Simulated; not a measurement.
End structure of Ag on a Ni site (surface) in a 3x3 cell of the 1x1 (111) surface of fcc Ni, ferromagnetic:

```xyz
36
Lattice="7.4657 0.0000 0.0000 -3.7329 6.4655 0.0000 0.0000 0.0000 25.5000" Properties=species:S:1:pos:R:3 pbc="T T T"
Ni     0.0000     1.4368     9.7295
Ni    -1.2443     3.5919     9.7295
Ni    -2.4886     5.7471     9.7295
Ni     2.4886     1.4368     9.7295
Ni     1.2443     3.5919     9.7295
Ni     0.0000     5.7471     9.7295
Ni     4.9771     1.4368     9.7295
Ni     3.7329     3.5919     9.7295
Ni     2.4886     5.7471     9.7295
Ni     1.2420     0.7197    11.7431
Ni     0.0000     2.8709    11.7431
Ni    -1.2435     5.0292    11.7294
Ni     3.7329     0.7175    11.7294
Ni     2.4834     2.8706    11.7321
Ni     1.2435     5.0292    11.7294
Ni     6.2238     0.7197    11.7431
Ni     4.9824     2.8706    11.7321
Ni     3.7329     5.0347    11.7321
Ni     0.0000     0.0104    13.7893
Ni    -1.2352     2.1499    13.7893
Ni    -2.4912     4.3088    13.7439
Ni     2.4860     0.0015    13.7610
Ni     1.2352     2.1499    13.7893
Ni     0.0000     4.3074    13.7610
Ni     4.9797     0.0015    13.7610
Ni     3.7329     2.1582    13.7439
Ni     2.4912     4.3088    13.7439
Ag     0.0000     1.4368    16.2962
Ni    -1.2671     3.6375    15.7617
Ni    -2.4605     5.7046    15.7617
Ni     2.5394     1.4337    15.7617
Ni     1.2671     3.6375    15.7617
Ni     0.0000     5.7471    15.7715
Ni     4.9263     1.4337    15.7617
Ni     3.7329     3.5919    15.7514
Ni     2.4605     5.7046    15.7617
```

Model: 36-atom slab, 6.0 Å thick at the start (thin: gaps and levels are the slab's own), 5x5x1 mesh, Fermi-Dirac 0.1 eV, dipole correction, 9 atoms held, the rest relaxed; start symmetry kept, larger cells not searched; spin-polarised, no spin-orbit, no U.

Problem. Give the formation energy against fcc Ag, fcc Ni, ferromagnetic at the level PBE run with an electronic-structure code.

Solution. 0.089 eV

Problem. Estimate the change of the step from the bottom to the top vacuum level, against the clean slab that PBE returns for this input.

Solution. -0.051 eV

Problem. Estimate the change of the work function that PBE returns for this input.

Solution. -0.056 eV

Problem. What is the computed work function of the top face (PBE)?

Solution. 5.02 eV
